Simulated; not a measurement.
Consider SnTe in the rock salt structure (space group Fm-3m, No. 225; a = 6.3712 Å). Axes: x, y, z lie along the cube axes.

Method: r2SCAN/PAW, no spin-orbit coupling, earlier PAW set.

Base values:

The band gap comes out as 0.13 eV and the pressure is 0.0 GPa. The volume per atom is 32.33 Å³.

The change: biaxial strain −2.20 %, plane normal [001], relaxed out of plane (Cartesian); in-plane vectors clamped, the third vector and the atoms free.

Question: How does this affect the band gap, pressure, energy relative to the base and volume per atom?

Answer: The band gap goes from 0.13 eV to zero; the pressure (mean of the normal stresses, compression positive) goes from zero to 2.2 GPa; the energy rises by 14 meV/atom; the volume per atom shrinks by 1.38 Å³ (32.33 Å³ → 30.95 Å³).

With Te present, leaving out spin-orbit coupling can change the band edges. Stability against distortions was not tested. The final runs are not spin-polarised. Gaps under 0.05 eV, about the width of the smearing, are given as zero. A zero or small gap of SnTe can be the functional's error rather than a property of the material.
